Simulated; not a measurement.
## Worked example: self-consistent single point of VFe (P4mm, 2 atoms in the cell) in the unnamed code

Level of theory: PBEsol, default PAW files made with PBE (plane waves; the unnamed code).

Input:

Unnamed-code input:
```yaml
crystal:
  lattice:
    - [2.924812, 0.000000, 0.000000]
    - [0.000000, 2.924812, 0.000000]
    - [0.000000, 0.000000, 2.924812]
  atoms:
    - { symbol: V, position: [0.500000, 0.500000, 0.517095], spin: 2.0 }
    - { symbol: Fe, position: [0.000000, 0.000000, 0.000000], spin: 4.0 }
basis:
  ecutwfc: 30.9 Ry
kpoints:
  mp_grid: { grid: [9, 9, 9] }
hamiltonian:
  xc: pbesol
  pseudopotentials: { kind: paw }
magnetization:
  spin_polarized: true
scf:
  occupations: { method: gaussian, width: 0.0073 Ry }
output:
  forces: true
  eigenvalues: true
  stress: true
```

The program printed (abridged):

```
WARN dft: RAYON_NUM_THREADS=1 ignored (pool sized by the plan → 1); use --threads N
Pseudopotentials: kind: paw
Pseudopotential: V, paw, valence charge 13
Pseudopotential: Fe, paw, valence charge 16
Crystal: 2 atoms, lattice volume = 25.020 Å³
Basis set: ecut = 420.4159175005146 eV, 461 PW (Γ), exchange–correlation on 40×40×40 points (8 copies of the dense FFT grid, shifted against one another)
Bands: 22, of which v1, the nominal top of the filled ones, is band 15 counted from 1 (14 counted from 0)
Symmetry: 8 space group operations
Space group: P4mm (ITA 99), of the structure as read, at distance tolerance 2.9e-5 Å
Magnetic group: BNS 99.163 (UNI 823), of the structure as read, at distance tolerance 2.9e-5 Å
k-points: 75 of 729 (time reversal used)
PAW frozen core: V, regenerated for the run's functional, and the local potential with it
PAW frozen core: Fe, regenerated for the run's functional, and the local potential with it
Initial density: superposition of atomic densities (chi_scale 0.1, normalization cell)
Starting moments: Σ|m| = 6 μB on 2 of 2 sites
Initial wavefunctions: pseudopotential atomic-orbital guess
Eigensolver: davidson
Functional: x = pbesol(κ = 0.804, μ = 0.12345679012345678), c = pbesol(β = 0.046)
SCF iter   1: F=—  HF=-7337.109697 eV  |F-HF|=—  |Δ(HF+E_count)|=         —  Δρ=2.82e-1 (↑2.82e-1 ↓1.64e-1)  dr2=3.81e0  dr2_m=1.11e1  M=1.123 μB ∫|m|=1.669 μB  β_m=0.30  ethr=3.10e-3  ⟨swp⟩=3.8  Hψ=11812  notcnv=0
Mixer restart at iter 1: flushing history
all-band conjugate gradients solve this SCF's bands
preconditioner: auto → none
SCF iter   2: F=—  HF=-7334.700045 eV  |F-HF|=—  |Δ(HF+E_count)|=         —  Δρ=1.76e-1 (↑1.76e-1 ↓1.32e-1)  dr2=1.07e0  dr2_m=5.30e0  M=1.080 μB ∫|m|=1.835 μB  β_m=0.30  ethr=3.10e-3  ⟨swp⟩=2.8  Hψ=6790  notcnv=0  defer=307
Mixer restart at iter 2: flushing history
SCF iter   3: F=—  HF=-7334.090504 eV  |F-HF|=—  |Δ(HF+E_count)|=   6.10e-1  Δρ=1.10e-1 (↑1.10e-1 ↓1.06e-1)  dr2=4.89e-2  dr2_m=2.64e0  M=1.025 μB ∫|m|=1.976 μB  β_m=0.56  ethr=3.10e-3  ⟨swp⟩=2.5  Hψ=5451  notcnv=0  defer=307
SCF iter   4: F=—  HF=-7334.428128 eV  |F-HF|=—  |Δ(HF+E_count)|=   3.38e-1  Δρ=4.66e-2 (↑3.78e-2 ↓4.66e-2)  dr2=9.36e-1  dr2_m=2.15e-1  M=0.854 μB ∫|m|=1.815 μB  β_m=0.50  ethr=1.69e-4  ⟨swp⟩=2.9  Hψ=7385  notcnv=0  defer=305
SCF iter   5: F=—  HF=-7334.391284 eV  |F-HF|=—  |Δ(HF+E_count)|=   3.68e-2  Δρ=2.68e-2 (↑2.68e-2 ↓1.23e-2)  dr2=3.10e-1  dr2_m=1.53e-2  M=0.789 μB ∫|m|=1.924 μB  β_m=0.38  ethr=1.69e-4  ⟨swp⟩=2.8  Hψ=7258  notcnv=0  defer=301
SCF iter   6: F=—  HF=-7334.344843 eV  |F-HF|=—  |Δ(HF+E_count)|=   4.64e-2  Δρ=3.28e-3 (↑3.01e-3 ↓3.28e-3)  dr2=6.09e-3  dr2_m=6.07e-4  M=0.806 μB ∫|m|=1.961 μB  β_m=0.53  ethr=1.69e-4  ⟨swp⟩=2.1  Hψ=7028  notcnv=0  defer=300
SCF iter   7: F=—  HF=-7334.346839 eV  |F-HF|=—  |Δ(HF+E_count)|=   2.00e-3  Δρ=2.77e-3 (↑1.68e-3 ↓2.77e-3)  dr2=4.37e-4  dr2_m=1.09e-3  M=0.803 μB ∫|m|=1.931 μB  β_m=0.47  ethr=2.10e-5  ⟨swp⟩=1.9  Hψ=3949  notcnv=0  defer=292
SCF iter   8: F=—  HF=-7334.347256 eV  |F-HF|=—  |Δ(HF+E_count)|=   4.17e-4  Δρ=1.78e-3 (↑1.78e-3 ↓1.77e-3)  dr2=8.34e-5  dr2_m=6.96e-4  M=0.801 μB ∫|m|=1.918 μB  β_m=0.71  ethr=1.51e-6  ⟨swp⟩=2.0  Hψ=4149  notcnv=0  defer=292
SCF iter   9: F=—  HF=-7334.347205 eV  |F-HF|=—  |Δ(HF+E_count)|=   5.15e-5  Δρ=6.20e-4 (↑6.20e-4 ↓5.58e-4)  dr2=3.27e-6  dr2_m=7.90e-5  M=0.801 μB ∫|m|=1.901 μB  β_m=0.68  ethr=2.88e-7  ⟨swp⟩=2.2  Hψ=4564  notcnv=0  defer=292
SCF iter  10: F=—  HF=-7334.347198 eV  |F-HF|=—  |Δ(HF+E_count)|=   6.44e-6  Δρ=1.61e-4 (↑1.61e-4 ↓1.45e-4)  dr2=4.35e-7  dr2_m=5.26e-6  M=0.802 μB ∫|m|=1.892 μB  β_m=0.73  ethr=1.13e-8  ⟨swp⟩=2.3  Hψ=5189  notcnv=0  defer=292
SCF iter  11: F=—  HF=-7334.347198 eV  |F-HF|=—  |Δ(HF+E_count)|=   4.67e-7  Δρ=4.74e-5 (↑1.33e-5 ↓4.74e-5)  dr2=6.60e-7  dr2_m=1.47e-7  M=0.802 μB ∫|m|=1.890 μB  β_m=0.83  ethr=1.50e-9  ⟨swp⟩=2.5  Hψ=5075  notcnv=0  defer=292
SCF iter  12: F=—  HF=-7334.347198 eV  |F-HF|=—  |Δ(HF+E_count)|=   5.94e-7  Δρ=1.49e-5 (↑5.76e-6 ↓1.49e-5)  dr2=2.49e-8  dr2_m=2.42e-8  M=0.802 μB ∫|m|=1.890 μB  β_m=0.84  ethr=1.50e-9  ⟨swp⟩=2.0  Hψ=4298  notcnv=0  defer=292
SCF iter  13: F=—  HF=-7334.347198 eV  |F-HF|=—  |Δ(HF+E_count)|=   3.54e-9  Δρ=5.54e-6 (↑5.54e-6 ↓2.77e-6)  dr2=2.05e-9  dr2_m=3.90e-9  M=0.802 μB ∫|m|=1.890 μB  β_m=0.90  ethr=8.57e-11  ⟨swp⟩=1.7  Hψ=4062  notcnv=0  defer=292
SCF iter  14: F=-7334.347198 eV  HF=-7334.347198 eV  |F-HF|=3.64e-11  |Δ(HF+E_count)|=  2.03e-10  Δρ=4.42e-7 (↑4.42e-7 ↓2.11e-7)  dr2=4.56e-11  dr2_m=1.57e-11  M=0.802 μB ∫|m|=1.890 μB  ethr=7.06e-12  ⟨swp⟩=5.8  Hψ=10837  notcnv=0
SCF 1 converged in 14 iterations: F = -7334.347198 eV  dr2 = 4.56e-11
WARN: the starting moments were not kept: 1 of 2 ended reversed and 1 kept their direction, counting a site from 0.1 μB …
SCF converged after 14 iterations
Magnetization: 0.8020 μB (14.9010 up, 14.0990 down)
Absolute magnetization: 1.8902 μB (∫|ρ↑−ρ↓|, with the PAW one-centre terms)
Spin contamination: 0.2304 ħ² per cell (⟨S²⟩ above its minimum at these occupations)
Per-site moments (μB) at R_I (Å): [(-0.3977053768358902, 1.0330761115909595), (1.334937771945726, 1.0330761115909595)]
Free energy (F): -7334.347198 eV
Harris-Foulkes:  -7334.347198 eV  (|F-HF|=3.64e-11)
Internal energy: -7334.335220 eV  (E = F + TS)
E sigma→0 (E₀):  -7334.341209 eV
Entropy (-TS):   -0.011979 eV (-5.989 meV/atom)
Fermi energy:    17.609281 eV
--- Per-component energies (eV) ---
  E_band       = -370.448602
  E_kinetic    = 687.351228
  E_local      = -3056.210709  (includes V_loc(G=0)·N_el)
  E_nonlocal   = 171.549568
  E_hartree    = 1317.540781
  E_xc         = -246.937406
  E_vxc        = -316.729866  (∫ρ·V_xc dr)
  E_paw        = -2419.002512  (= ΣΔE_a)
  E_vpaw       = -491.491248  (= ΣTr[D̂ρ^β])
  E_aug_tail   = 0.001094  (compensation charges beyond the density's cutoff)
  E_ewald      = -3788.956145
  E_core_change = 0.328881  (= ΣΔE_core)
  E_smearing   = -0.011979  (= −TS)
  E_closure    = 0.000000  (closes the sum)
  Σ components = -7334.347198   (vs F -7334.347198, Δ=0.00e0)
--- Forces (eV/Å), atoms counted from 1 ---
  atom   1  V      0.00000000     0.00000000    -0.13868113
  atom   2  Fe    -0.00000000     0.00000000     0.13867633
  max |Σ_I F_I| component: 4.80e-6 eV/Å
--- Stress (GPa, compression-positive) ---
      -16.062646       0.000000       0.000000
        0.000000     -16.062646       0.000000
        0.000000       0.000000     -16.023345
  P = ⅓ Tr σ = -16.0495 GPa (-160.495 kbar)
  The stress holds the Pulay correction. Without it, at fixed plane waves, as pw.x and ABINIT print it: P = -16.1328 GPa
--- Band table (eV; the first three rows and the last of 150) ---
  k-point 0 ↑: bands = ["-69.9260", "-46.4874", "-36.0894", "-36.0894", "-36.0887", "-20.3130", "-20.3129", "-20.3129", "9.7040", "13.2788", "13.2898", "15.9404", "15.9505", "15.9505", "18.0009", "18.0218", "19.7504", "19.7504", "19.7599", [...]
  k-point 1 ↑: bands = ["-69.9256", "-46.4852", "-36.0936", "-36.0889", "-36.0889", "-20.3393", "-20.3114", "-20.3114", "9.9546", "13.3891", "13.4072", "15.9329", "15.9329", "15.9947", "17.8912", "18.0518", "19.4611", "19.4611", "19.6934", [...]
  k-point 2 ↑: bands = ["-69.9245", "-46.4794", "-36.1061", "-36.0874", "-36.0874", "-20.4054", "-20.3076", "-20.3076", "10.6728", "13.6928", "13.7035", "15.8967", "15.8967", "16.1420", "17.5232", "18.1502", "18.8256", "18.8256", "19.5154", [...]
  k-point 74 ↓: bands = ["-68.3747", "-46.8150", "-34.6236", "-34.6234", "-34.6201", "-20.8679", "-20.8676", "-20.8664", "14.9486", "15.1297", "15.1310", "15.5293", "15.5603", "15.5666", "18.5191", "18.5223", "19.4776", "19.4801", "24.6714", [...]
```

The run converged in 14 iterations.

The starting cell comes from a database of computed structures (which also holds hypothetical and non-ambient phases and stackings), without a prior relaxation at this level. Its lattice was rescaled by up to half a per cent. One atom was moved a little off its site on purpose. The magnetic order is the one reached from the typed start; others were not searched systematically. The program warned that a starting moment was not kept. With a pressure of about -16 GPa the cell is away from its equilibrium volume at this level. The unnamed code's pressure includes its estimate of the finite-basis (Pulay) stress.
